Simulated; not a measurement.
**MgTe: tensor shear ε_xz = −2.78 %**

The reference is MgTe in the wurtzite structure (space group P6_3mc, No. 186; a = 4.6085 Å, c = 7.5007 Å). Axes: x lies along a and z along c of the hexagonal cell.

One thing is altered: a pure shear with ε_xz = ε_zx = -0.0278; the atoms relax in the strained cell.

The values are results of PBE (plane waves to 420 eV, PAW, scalar-relativistic without spin-orbit coupling), not measurements. k-mesh 8×8×5 (Γ-centred); smearing 0.05 eV (Fermi–Dirac).

The volume per atom decreases by 0.03 Å³ (34.49 Å³ → 34.46 Å³) and the space group becomes Cc (No. 9) (base: P6_3mc (No. 186)). The shortest interatomic distance shrinks by 0.008 Å, from 2.818 Å to 2.810 Å and the energy rises by 3.5 meV/atom. The band gap shrinks by 0.12 eV, from 2.37 eV to 2.25 eV (an upper bound: an edge found on the path is not a true extremum; the base alone) and the largest internal atomic displacement amounts to 0.021 Å. The stress (xx, yy, zz, yz, xz, xy; compression positive) is (-0.07, 0.00, 0.01, 0.00, 0.59, 0.00) GPa.

Spin-orbit coupling, missing from the scalar runs, can matter with Te. No phonon test of stability was made.

The program is a quantum-chemistry and plane-wave code.
